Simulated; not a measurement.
Point defect Si vacancy + Si vacancy + Si vacancy + Si vacancy + Si vacancy + Si vacancy + Cu interstitial in silicon

Method: PBE, PAW (plane waves to 420 eV). The supercell holds 216 host sites (3×3×3 repeats of a cell of 8 atoms), with a 2×2×2 shifted k-point sampling for the final energies. Site at the start: a built cluster, 4.5 Å across. Energies of charged states are corrected for periodic images (point charge plus alignment at distant sites). Dielectric constants: PBE linear response of the host. Host gap at this level: 0.61 eV. Finite-size and sampling errors can reach tenths of an eV here. Levels are measured in PBE's own, too narrow, gap. Spin–orbit coupling is left out, and no Hubbard U is applied to the open shells. Each state is the lowest found from its start.

Formation energies E_f are given with the Fermi level at the valence-band maximum. Chemical conditions: host crystal and elements as references (Δμ(Si) = 0.00 eV, Δμ(Cu) = 0.00 eV; Cu taken from its element, since no compound that bounds it was computed at this level; only phases computed here count, gases as isolated molecules at 0 K). Reference phases: Cu: fcc Cu, Si: silicon.

The name describes the start; the neighbours show where the atoms ended.

Charges with a result: +1, 0, −1. Others weren't obtained, and one of them could lie lower, also by skipping a charge.

```
charge         moment (μB)  point group  largest move off a lattice site (Å)    neighbours of the last Cu atom of the defect at the end (Å)  image correction with alignment (eV)  E_f, host crystal and elements as references (eV)  above the lowest spin state (eV)
------  ------------------  -----------  -----------------------------------  -------------------------------------------------------------  ------------------------------------  -------------------------------------------------  --------------------------------
+1†     not spin-polarised            –                                 0.83  Si 2.43, Si 2.47, Si 2.48, Si 2.53, Si 2.94, Si 3.33, Si 3.33                                 -0.17                                                  –                              0.00
0†                     1.0            –                                 0.82  Si 2.39, Si 2.48, Si 2.48, Si 2.59, Si 3.08, Si 3.41, Si 3.41                                  0.00                                              10.27                              0.00
−1      not spin-polarised           C2                                 0.64           Si 2.41, Si 2.41, Si 2.52, Si 2.52, Si 3.39, Si 3.40                                  0.33                                               9.56                              0.00
−1                     0.0           C2                                 0.64           Si 2.41, Si 2.41, Si 2.52, Si 2.52, Si 3.39, Si 3.40                                  0.33                                               9.56                              0.00
```

† Not settled in this cell, so no level is given: charge +1: level within 0.1 eV of a band edge or past it; charge 0: level within 0.1 eV of a band edge or past it. Take the neutral cell's 10.27 eV as an upper bound, not as the neutral ground state: it ended in another geometry than charge −1 and lies well above it even with the Fermi level at the valence-band maximum, where the −1 geometry with a hole at the band edge should be a lower neutral state.

Point groups are those of the whole cell at tolerances of 0.03 and 0.1 Å ("near" where only the looser one holds); none is given for unsettled states.

Starting moments that weren't kept: charge −1 began with 2 μB and ended with 0.0.
